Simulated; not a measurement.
Base system: Rh in the fcc (Cu type) structure (space group Fm-3m, No. 225; a = 3.830 Å). Axes: x, y, z lie along the cube axes.

Level of theory: PBE, PAW, cutoff 420 eV, scalar-relativistic without spin-orbit coupling.

Base values:

```
Item                             Value
-----------------------------  -------
Shortest interatomic distance  2.708 Å
Band gap                          zero
```

It is then changed as follows: a free-standing slab of 4 layers (4 atoms, 1 a layer) is cut normal to [111], with 15 Å of vacuum and the in-plane cell held at bulk.

Task: Estimate the effect on the excess energy per area of both faces.

Result: The excess energy per area of both faces (slab less bulk energy over the cell's area: twice a surface energy) comes out as 4.1 J/m² (uncertain by up to 0.1 J/m²).

Task: What does the calculation give for the shortest interatomic distance after the change?

Result: The shortest interatomic distance drops by 0.0306 Å (2.708 Å → 2.678 Å).

Task: Estimate the effect on the change of the spacing d12 from its bulk value of 2.211 Å.

Result: The change of the spacing d12 from its bulk value of 2.211 Å is -1.6 %.

Task: How does this affect the change of the spacing d23 from its bulk value of 2.211 Å?

Result: The change of the spacing d23 from its bulk value of 2.211 Å is -1.7 %.

Task: Predict the new band gap.

Result: The band gap is still zero.

Slab and bulk use different k-meshes, which limits the precision of the excess energy. Stability against distortions was not tested. All final runs are without spin polarisation.
